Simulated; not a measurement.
Structure of molten silicon oxide (Si24O47) (periodic cell): The frame is taken from the liquid, at a set temperature of 3500 K (mean kinetic temperature of the stretch 3446 K), run with the CHGNet potential and a short-range wall. O atoms were pushed apart under 1.9 Å during the dynamics, to hinder bonds among them. The volume is set by the preparation, not predicted. It is a model cell: composition and starting density were chosen by hand, and all elements were melted together. Formal charges leave 2 electrons over. The stretch lasted under a few ps.

```
O47Si24
1.0
   10.24510     0.00000     0.00000
    0.00000    10.24510     0.00000
    0.00000     0.00000    10.24510
Si O
24 47
Cartesian
  2.38715   2.40702   5.31274
  7.81927   1.65496   2.78387
  6.35803   6.84078   7.55076
  1.00175   4.79229   6.62023
  3.64125   0.34411   9.57812
  9.49448   7.35637   6.61440
  0.87492   7.24457   0.44933
  6.11131   6.46621   4.27296
  9.84389   1.30027   0.17682
  9.25283   9.62041   4.43933
  2.80814   2.22028   1.33182
  8.44471   7.06114   2.55646
  8.28471   3.66103   5.36743
  7.27326   2.22168   7.54663
  5.67632   9.81447   7.37574
  2.82003   9.58142   1.87535
  6.98652   4.26469   9.60712
  4.26948   8.79435   4.24750
  1.22599   8.82729   8.48472
  6.68668   4.53139   2.50260
  0.02631   1.01909   7.11975
  8.58473   8.98164   0.24497
  0.22855   4.33590   9.84876
  5.34806   0.90112   4.28096
  9.48418   8.12868   4.87915
  8.90233   4.07499   9.34963
  2.13222   9.92912   9.21528
  5.48826   9.80910   3.64503
  2.28503   3.74414   0.98651
 10.11013  10.05840   0.80227
  7.56832   0.01764   9.89424
  6.53379   3.67481   0.97485
  1.40556   1.54793   6.65268
  9.78691   4.20448   6.08554
  4.83493  10.18816   8.57430
  1.80432   8.14228   1.82483
  1.84870   7.58195   9.12840
  2.32151   4.12294   5.86873
  9.97723   7.15107   2.61516
  2.87187   9.06690   3.47271
  5.99423   8.21482   8.10619
  9.01083   2.30746   7.31873
  3.91175   1.73489   0.17537
  8.25855   5.24226   2.04651
  7.91481   8.19203   1.37815
  4.05770   9.66752   0.80846
  6.15306   6.52246   6.08382
  9.93258   0.36583   5.53833
  8.91160   2.05127   1.49929
  0.84377   2.67514   0.18101
  4.19742   2.00597   5.10761
  4.79982   7.40075   3.96914
  6.98363   0.62775   6.89284
  2.60435   1.02065   2.32916
  6.70956   2.75370   8.76415
  8.50886   2.43184   4.23555
  8.36826  10.23329   2.89096
  6.26471   1.94812   2.93033
  0.51052   6.38906   6.73373
  7.48108   7.16092   3.89873
  1.44661   4.16173   8.32792
  8.20391   6.85209   7.44207
  5.58855   5.68261   2.77451
  7.17597   4.87972   4.44204
  0.98300   5.48075   0.23389
  9.54521   7.66165   9.91748
 10.23532   8.76954   7.56166
  4.32137   9.57750   6.14686
  6.81256   3.28113   6.25782
  6.30461   5.62256   8.78066
  9.88421   0.82038   8.81342
```

Method: PBE, scalar-relativistic without spin-orbit coupling (plane waves to 420 eV, PAW). Sampling: the zone centre alone; Fermi-Dirac width 0.1 eV; no spin polarisation.

Q: What static pressure (without the ions' kinetic part) does the frame have on this sampling and cutoff?

A: -64.2 kbar

Q: Give the DFT forces beside those of the CHGNet potential, and the mean absolute difference of the components.

A: 
```csv
atom,Fx,Fy,Fz,Fx CHGNet,Fy CHGNet,Fz CHGNet
Si1,0.09,1.12,1.15,0.89,0.18,1.37
Si2,6.34,-0.27,-0.24,5.79,-0.66,0.62
Si3,5.10,-3.91,2.48,5.65,-3.70,2.24
Si4,-0.39,-2.62,4.25,-0.48,-2.57,4.43
Si5,1.59,-1.95,3.00,1.14,-2.05,2.75
Si6,-0.05,1.67,0.01,-0.59,2.12,0.07
Si7,-0.64,-0.85,0.93,-0.24,-0.41,0.55
Si8,0.54,-3.26,1.25,0.90,-2.81,1.28
Si9,-0.63,1.48,1.17,-0.16,1.32,1.23
Si10,-0.94,2.84,-1.79,-1.12,2.65,-1.96
Si11,-0.83,5.89,-3.57,-0.13,4.42,-3.53
Si12,-1.62,-2.65,-2.42,-1.98,-2.32,-1.64
Si13,-1.54,-0.07,0.05,-1.96,0.17,-0.16
Si14,5.92,-2.95,-10.05,5.83,-2.90,-10.07
Si15,1.49,-2.59,-3.59,0.90,-2.57,-4.15
Si16,-1.36,-2.42,0.74,-0.82,-2.18,1.10
Si17,1.94,-1.34,0.35,2.01,-1.41,0.00
Si18,-0.96,3.10,2.66,-1.11,4.06,2.64
Si19,0.28,0.84,2.02,0.98,0.62,1.41
Si20,4.19,2.04,-1.73,3.98,2.17,-0.92
Si21,-5.43,2.71,1.73,-5.23,2.68,0.88
Si22,0.90,4.82,-1.96,1.30,4.59,-1.60
Si23,0.81,-6.23,-4.76,1.02,-5.98,-5.57
Si24,-0.56,10.20,3.47,-0.23,8.08,2.39
O25,0.02,-1.60,3.63,0.27,-1.92,4.34
O26,-1.90,1.47,1.34,-1.65,1.50,1.94
O27,1.72,2.96,-0.87,1.59,3.53,-0.65
O28,-0.69,-5.00,-2.22,-0.75,-4.48,-1.66
O29,4.74,-1.88,4.02,4.40,-1.87,3.67
O30,-0.66,-1.12,-0.17,-1.06,-1.34,-0.69
O31,2.83,-3.09,0.87,3.11,-3.17,0.94
O32,-0.33,1.99,-1.16,-0.30,2.03,-1.46
O33,3.91,1.34,-0.74,4.46,1.69,-0.77
O34,-2.03,-0.02,-2.43,-1.52,0.45,-2.64
O35,-3.56,3.16,3.40,-3.49,3.25,3.54
O36,-0.44,0.28,-4.85,-1.00,-0.01,-5.37
O37,-0.16,-3.01,2.51,-0.41,-3.41,2.92
O38,-0.55,-0.99,-0.94,-0.59,-0.64,-0.97
O39,2.14,0.29,-0.71,2.43,0.00,-1.34
O40,2.22,1.04,1.96,2.33,1.29,2.23
O41,-0.81,4.30,-0.53,-0.81,4.28,-0.65
O42,-1.66,-1.81,-1.67,-2.10,-1.99,-1.55
O43,-1.42,0.21,-1.53,-1.68,0.77,-1.29
O44,-2.52,1.64,0.87,-2.16,1.70,0.69
O45,-2.38,-2.96,3.87,-2.41,-2.95,3.61
O46,-1.69,-0.52,-0.78,-1.69,-0.82,-0.86
O47,-2.35,-0.74,-5.00,-2.67,-0.78,-4.97
O48,-1.40,-0.80,-0.37,-1.36,-0.87,0.44
O49,-1.56,-0.37,0.22,-1.29,-0.32,-0.67
O50,-5.00,-2.75,-1.48,-4.79,-2.93,-0.92
O51,0.33,-1.91,-1.67,-1.50,-0.54,-0.77
O52,0.01,-1.77,1.32,0.30,-1.70,1.71
O53,-2.80,-1.29,1.35,-2.63,-1.07,1.86
O54,-1.04,-2.11,0.31,-1.32,-1.57,-0.04
O55,-3.54,4.72,8.32,-3.48,4.56,8.49
O56,-0.50,0.45,-0.96,-0.40,0.55,-1.11
O57,1.14,-0.18,4.94,0.50,0.56,4.45
O58,-2.43,-0.54,1.39,-2.01,-0.71,1.14
O59,1.41,-0.23,-0.80,1.80,-0.79,-0.81
O60,0.97,2.61,-1.21,1.00,2.61,-1.67
O61,-3.65,1.91,-1.79,-3.97,2.14,-1.78
O62,0.08,0.99,-1.10,0.07,1.04,-1.32
O63,-0.17,-1.20,0.67,-0.14,-1.88,0.12
O64,0.43,-2.67,-1.02,0.50,-3.04,-1.16
O65,0.35,7.14,2.95,-0.25,7.46,3.05
O66,2.54,0.80,0.55,2.67,0.91,0.80
O67,-1.50,-0.11,-2.99,-2.26,-0.27,-3.21
O68,2.26,-1.14,-1.91,3.03,-1.35,-1.57
O69,2.81,-0.83,0.85,2.92,-1.01,1.01
O70,0.61,-1.26,0.48,0.39,-1.19,0.52
O71,1.94,-0.98,-2.05,1.57,-1.16,-0.94
```
(forces in eV/Å)
Mean absolute difference 0.328 eV/Å against an r.m.s. DFT component of 2.59 eV/Å.
